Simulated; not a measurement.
Consider a periodic stack without vacuum, fluorite-type NiSi2 (0 0 1) on Si0.875Ge0.125, ordered (0 0 1), C on 1 of 2 substrate sites at each interface (film strained to the substrate, faces as cut): substrate slab Ge2Si14C2, film Ni8Si16, surface cells [[0, 1], [-1, 0]] and [[0, -1], [2, 1]], film strained by +1.0 and +1.0 %, faces Si/Si and Si/Ni as cut (like faces can put a slab off its formula). Its start:

```
CELL_PARAMETERS angstrom
      5.50034     0.00000    -0.12252
      0.00000     5.50034    -0.02900
      1.69204    -2.90553    22.20293
ATOMIC_POSITIONS crystal
  Ge 0.86079 0.07870 0.12748
  Si 0.36177 0.58024 0.12839
  Si 0.10065 0.85999 0.19092
  Si 0.59978 0.37010 0.19082
  C  0.37588 0.01585 0.01736
  Si 0.87872 0.52610 0.02691
  Si 0.57305 0.83319 0.06678
  Si 0.16912 0.26406 0.06675
  Ge 0.81490 0.21967 0.37648
  Si 0.31207 0.71250 0.37539
  Si 0.08131 0.02092 0.43700
  Si 0.51757 0.47333 0.43832
  Si 0.33881 0.14730 0.25196
  Si 0.83794 0.64852 0.25217
  Si 0.57382 0.92754 0.31370
  Si 0.07799 0.43601 0.31293
  C  0.29702 0.25740 0.46625
  Si 0.74420 0.85053 0.50101
  Ni 0.13274 0.60827 0.74528
  Ni 0.65785 0.10512 0.74906
  Ni 0.66772 0.53938 0.63445
  Ni 0.18231 0.04491 0.62190
  Ni 0.13902 0.75222 0.97654
  Ni 0.63612 0.24659 0.98109
  Ni 0.61304 0.66898 0.86167
  Ni 0.14519 0.15790 0.86324
  Si 0.41245 0.82933 0.68852
  Si 0.91696 0.30348 0.68786
  Si 0.91287 0.81712 0.68536
  Si 0.40151 0.31389 0.68809
  Si 0.97808 0.68163 0.57031
  Si 0.26680 0.33358 0.54828
  Si 0.42670 0.74029 0.57558
  Si 0.85977 0.21741 0.57693
  Si 0.39986 0.97795 0.92757
  Si 0.88889 0.46807 0.92001
  Si 0.86925 0.94341 0.92079
  Si 0.37658 0.44180 0.92217
  Si 0.89033 0.89141 0.80783
  Si 0.38736 0.38856 0.80353
  Si 0.38606 0.87756 0.80188
  Si 0.89334 0.38173 0.80659
```

The start was prepared with a machine-learned potential, and the result is one local minimum, with the in-plane cell held and forces under 0.04 eV/Å; the film can end far from its bulk form.

The numbers are results of PBE (plane waves to 420 eV, PAW), not measurements. Spin–orbit coupling is left out; the runs are not spin-polarised; PBE gaps are too small against experiment. Its k-point mesh 5×5×1, Fermi–Dirac width 0.05 eV.

Task: Predict the relaxed interface.

Result: 
- interface area = 30.3 Å²
- period = 22.38 Å
- gaps between the outermost planes at the two interfaces = 1.43 and 0.95 Å
- Si–Si contacts across the interfaces within 1.22 times the sum of covalent radii = 4, mean 2.47 Å
- C–Si contacts across the interfaces within 1.22 times the sum of covalent radii = 2, mean 2.00 Å
- C–Ni contacts across the interfaces within 1.22 times the sum of covalent radii = 2, mean 2.10 Å
- Ni–Si contacts across the interfaces within 1.22 times the sum of covalent radii = 2, mean 2.32 Å
